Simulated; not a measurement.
## Bi2Te3: isotropic strain +3.56 %

Consider Bi2Te3 in the Bi2Te3 type structure (space group R-3m, No. 166; a = 4.395 Å, c = 31.384 Å (hexagonal axes)).

It is then changed as follows: an isotropic linear strain of +3.56 %; the atoms relax in the strained cell.

All numbers come from r2SCAN+rVV10 (PAW, no SOC). k-mesh 9×9×9 (Γ-centred); smearing 0.05 eV (Fermi–Dirac).

```tsv
quantity	base	changed	shift
space group	R-3m (No. 166)	R-3m (No. 166)	–
shortest interatomic distance	3.061 Å	3.103 Å	+0.042 Å
pressure (mean of the normal stresses, compression positive)	0.00 GPa	-2.33 GPa	-2.33 GPa
band gap	0.68 eV	0.72 eV	+0.04 eV
gap character	direct at Γ	indirect, k = (1/3, 0.444, 0.444) in the run's primitive reciprocal basis → Γ	–
width of the top valence band	1.29 eV	0.76 eV	-0.53 eV
electron mass	0.43 mₑ along c, 0.090 mₑ across (at Γ)	1.1 mₑ along c, 0.090 mₑ across (at Γ)	–
largest internal atomic displacement	–	0.224 Å	–
```

Final structure:

```
Bi2Te3
1.0
    2.27549     1.31376    10.83386
   -2.27549     1.31376    10.83386
    0.00000    -2.62751    10.83386
Bi Te
2 3
Direct
  0.39523   0.39523   0.39523
  0.60477   0.60477   0.60477
  0.00000   0.00000   0.00000
  0.22064   0.22064   0.22064
  0.77936   0.77936   0.77936
```

Spin-orbit coupling, missing from these runs, inverts the band edges at Γ in real Bi2Te3 and strongly changes its gap, so the gaps, their character and the masses here describe only the scalar-relativistic bands. Band edges are read on the 9×9×9 mesh: a valence maximum between mesh points can lie higher, so the gaps are upper bounds and the sign of their small shift is not settled. Masses are band curvatures over ±0.01 Å⁻¹ around the edge. No phonon test of stability was made.
